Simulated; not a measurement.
Cubic perovskite CsCdF3, treated with RPBE (PAW).

Settings: plane-wave cutoff 520 eV, scalar-relativistic PAW data made under PBE.

Computed at the level's own relaxed cell.

Problem. Predict the equilibrium volume per atom and lattice parameter a.

Solution. 
- equilibrium volume per atom = 20.16 Å³/atom
- lattice parameter a = 4.654 Å

Note: the relaxation could not lower the start's symmetry, so the cell can be a saddle point above a distorted one.

Spin–orbit coupling is not included.

Computed values are for the static lattice.

The program is an electronic-structure code.
